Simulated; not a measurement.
Start of a relaxation of WSSe on WSSe on WSSe (WSSe trigonal-prismatic (1H); facing atoms over hollows or bridges):

```
CELL_PARAMETERS angstrom
      3.22148     0.00000     0.00000
     -1.61074     2.78989     0.00000
      0.00000     0.00000    33.95000
ATOMIC_POSITIONS crystal
  S  0.66667 0.33333 0.26510
  W  0.33333 0.66666 0.31016
  Se 0.66667 0.33333 0.36082
  S  0.33333 0.66666 0.45214
  W  0.66667 0.33333 0.49720
  Se 0.33333 0.66666 0.54786
  S  0.66667 0.33333 0.63918
  W  0.33333 0.66666 0.68424
  Se 0.66667 0.33333 0.73490
```

These are PBE+D3(BJ) (plane waves to 420 eV, PAW) values and carry that method's errors. No spin–orbit coupling. Its k-point mesh 12×12×1, Fermi–Dirac width 0.01 eV. A dipole correction is on.

Held fixed: the whole cell; free forces relaxed under 0.012 eV/Å.

Problem. What does it relax into, and how much energy is released?

Solution. The energy falls by 0.011 eV, and the end has space group P3m1, which the start had and the run cannot lower; the largest move of an atom within the cell is 0.121 Å (S7).

```
CELL_PARAMETERS angstrom
      3.22148     0.00000     0.00000
     -1.61074     2.78989     0.00000
      0.00000     0.00000    33.95000
ATOMIC_POSITIONS crystal
  S  0.66667 0.33333 0.26827
  W  0.33333 0.66667 0.31369
  Se 0.66667 0.33333 0.36426
  S  0.33333 0.66667 0.45198
  W  0.66667 0.33333 0.49734
  Se 0.33333 0.66667 0.54787
  S  0.66667 0.33333 0.63562
  W  0.33333 0.66667 0.68099
  Se 0.66667 0.33333 0.73158
```
